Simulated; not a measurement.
Start of a relaxation of (Ru,Rh) alloy cell RhRu (hexagonal close-packed start), prepared with a machine-learned potential:

```
CELL_PARAMETERS angstrom
     -0.00057    -4.73909    -4.35380
      0.00057     4.73909    -4.35380
      5.47153     0.00066     4.35380
ATOMIC_POSITIONS crystal
  Ru 0.58351 0.41146 0.25105
  Rh 0.20621 0.54203 0.00065
  Rh 0.70861 0.04444 0.00065
  Rh 0.33259 0.16676 0.74980
  Ru 0.46296 0.79918 0.49860
  Ru 0.94942 0.28564 0.49860
  Ru 0.08959 0.91754 0.25105
  Rh 0.83303 0.66721 0.74980
  Ru 0.54407 0.20542 0.49949
  Rh 0.16824 0.33373 0.25197
  Rh 0.66791 0.83019 0.24809
  Ru 0.29295 0.96380 0.00675
  Rh 0.41405 0.58263 0.74669
  Ru 0.91274 0.08505 0.74780
  Rh 0.04220 0.70698 0.49919
  Ru 0.79192 0.45792 0.99984
```

These are r2SCAN (plane waves to 500 eV, PAW) values and carry that method's errors. Spin–orbit coupling is left out; the runs are not spin-polarised. Its k-point mesh 6×6×6, Fermi–Dirac width 0.05 eV.

Held fixed: nothing of the cell; free forces relaxed under 0.03 eV/Å.

**Question.** What does it relax into, and how much energy is released?

**Answer.** The energy falls by 0.318 eV, and the end has space group Cm, which the start had and the run cannot lower.

```
CELL_PARAMETERS angstrom
      0.00081    -4.68991    -4.28729
     -0.00081     4.68991    -4.28729
      5.41234    -0.00094     4.28729
ATOMIC_POSITIONS crystal
  Ru 0.58337 0.41470 0.25171
  Rh 0.20659 0.54305 0.00155
  Rh 0.70850 0.04497 0.00155
  Rh 0.33132 0.16659 0.74915
  Ru 0.46151 0.79307 0.49806
  Ru 0.95499 0.28655 0.49806
  Ru 0.08701 0.91834 0.25171
  Rh 0.83256 0.66783 0.74915
  Ru 0.54422 0.20755 0.50177
  Rh 0.16702 0.32900 0.24602
  Rh 0.66815 0.83365 0.25180
  Ru 0.29110 0.96138 0.00248
  Rh 0.41648 0.58276 0.74924
  Ru 0.91426 0.08554 0.74981
  Rh 0.04337 0.70720 0.50057
  Ru 0.78956 0.45780 0.99736
```
